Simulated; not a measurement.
## Migration barriers: interstitial Cu in CaCl2 (P4_2/mnm), charge state +1

Defect migration in CaCl2 (P4_2/mnm): interstitial Cu, charge state +1. Method: PBE, PAW (plane waves to 420 eV).

Cell of 72 host sites held at the relaxed PBE lattice; the Γ point alone; Fermi-Dirac width 0.01 eV, spin-restricted; finite-size errors left in. No zero-point or tunnelling terms. The charge state is imposed; whether it is stable for some Fermi level was not computed. Sites that were not tried may lie lower.

Barriers: single points on a 2×2×2 k-point mesh shifted by half a step at the bands' geometries.

| Route | Start site over the lowest site run (eV) | Hop (Å) | Forward barrier (eV) | Backward barrier (eV) | Neighbours at the start | Neighbours at the saddle | Saddle order | Forward, on the band's own sampling (eV) |
|---|---|---|---|---|---|---|---|---|
| a direct jump of one Cu atom | 0.00 | 2.08 | 0.10 | 0.10 | 4 Cl at 2.37 Å | 2 Cl at 2.20 Å | first order | 0.10 |

Paths come from nudged elastic bands with a climbing image.  

The whole set of runs took about 1.9 core-hours (a rough figure).
